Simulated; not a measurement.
# PbTiO3: pressure series

Base system: PbTiO3 (space group P4mm, No. 99; a = 3.8419 Å, c = 4.4871 Å).

Cell and atoms are relaxed at each pressure.

Level of theory: r2SCAN (plane waves to 500 eV, PAW, no spin-orbit coupling).

Notes on the quantities. enthalpy: H = E + PV relative to the base's energy.

| case | band gap | enthalpy | smallest direct gap | lattice parameter a |
|---|---|---|---|---|
| base | 2.15 eV | – | 3.16 eV | 3.842 Å |
| pressure −2 GPa | 2.25 eV | -0.17 eV/atom | 3.35 eV | 3.830 Å |
| pressure −1 GPa | 2.20 eV | -0.08 eV/atom | 3.33 eV | 3.834 Å |
| pressure 3 GPa | 2.02 eV | +0.24 eV/atom | 2.48 eV | 3.875 Å |
| pressure 7 GPa | 1.94 eV | +0.54 eV/atom | 2.18 eV | 3.870 Å |
| pressure 15 GPa | 1.84 eV | +1.13 eV/atom | 1.94 eV | 3.838 Å |
| pressure 30 GPa | 1.70 eV | +2.17 eV/atom | 1.71 eV | 3.779 Å |
| pressure 50 GPa | 1.53 eV | +3.48 eV/atom | – | – |
| pressure 75 GPa | 1.32 eV | +5.03 eV/atom | 1.33 eV | 3.638 Å |
| pressure 100 GPa | 1.11 eV | +6.50 eV/atom | 1.13 eV | 3.570 Å |

With Pb present, leaving out spin-orbit coupling can change the band edges. Load acts through the strain it causes; cell and atoms are relaxed under it. No phonon test of stability was made. No other phases were tried under pressure. All final runs are without spin polarisation. Along this pressure series the structure jumps between pressure 30 GPa and pressure 50 GPa; cells beyond that are another form of it.

The program is an electronic-structure code.
